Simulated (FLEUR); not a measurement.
# Several settings converged on Sc (P-3m1, 2 atoms in the cell)

```
CELL_PARAMETERS angstrom
      1.65996    -2.87514     0.00000
      1.65996     2.87514     0.00000
      0.00000     0.00000     5.28581
ATOMIC_POSITIONS crystal
  Sc 0.33333 0.66667 0.25946
  Sc 0.66667 0.33333 0.75000
```

Base method: PBE, all-electron FLAPW (FLEUR), scalar-relativistic valence in FLEUR.

Base settings: Kmax = 3.8 1/bohr; GmaxXC = 13.3 1/bohr; xcFunctional = pbe; jspins = 1; l_soc = F; mode = hist; fermiSmearingEnergy = 0.00367493 Htr; mesh (inpgen div1-3) = 5 5 3; inpgen gamma flag = false; Gmax = 13.3 1/bohr.

Core times come from one kind of shared machine, to one figure; runs under 30 s give none.

**The k-point mesh at a smearing width of 0.02 eV**

In this ladder: fermiSmearingEnergy = 0.00073499 Htr. Moved along: kpt_gamma.

Only quantities that move along the ladder and can be compared are tabulated.

```tsv
kpt_div	free energy less the last step's (meV/atom)	largest difference of a force vector from the last step's (eV/Å)	core time / last (rough)
4 4 2	-10.67	0.019	–
6 6 3	6.60	0.013	–
9 9 5	0.10	0.005	0.1
12 12 7	-0.42	0.002	0.3
15 15 8	0.12	0.002	0.5
22 22 12	0.00	0.000	1
```

Coarsest kpt_div that holds the free energy within 2 meV/atom of the last step, with all finer ones: 9 9 5, at about 0.1 of the last step's time; the step before is off by 6.6 meV/atom.

**The width of Fermi-Dirac smearing**

In this ladder: kpt_div = 8 8 5; kpt_gamma = true.

Narrow widths need finer meshes than wide ones, so the last steps can hold mesh noise.

Only quantities that move along the ladder and can be compared are tabulated; pressure and forces are left out, as mesh noise rules them at narrow widths.

| fermiSmearingEnergy | free energy less the last step's (meV/atom) | energy extrapolated to zero width less the last step's (meV/atom) |
|---|---|---|
| 0.0367493 Htr | -2236.78 | -331.00 |
| 0.0183747 Htr | -624.59 | -51.78 |
| 0.0110248 Htr | -223.58 | -22.03 |
| 0.00367493 Htr | 0.00 | 0.00 |

Widest fermiSmearingEnergy that holds the energy extrapolated to zero width within 2 meV/atom: not settled: the last two steps still differ by 22 meV/atom, over half the tolerance, so the ladder does not show it.

Widest fermiSmearingEnergy that holds the free energy within 5 meV/atom: not settled: the last two steps still differ by 220 meV/atom, over half the tolerance, so the ladder does not show it.

The extrapolation to zero width removes most of the smearing's effect on the energy.

On the base run: the starting cell has typed, rounded lattice constants, without a prior relaxation at this level. Its lattice was rescaled by up to half a per cent. One atom was moved a little off its site on purpose. Values depend on the basis (sphere radii, cutoffs, local orbitals), which need not be converged.

Left out of this page: 2 runs of the series outside the window shown, repeating another row's setting, or not comparable.
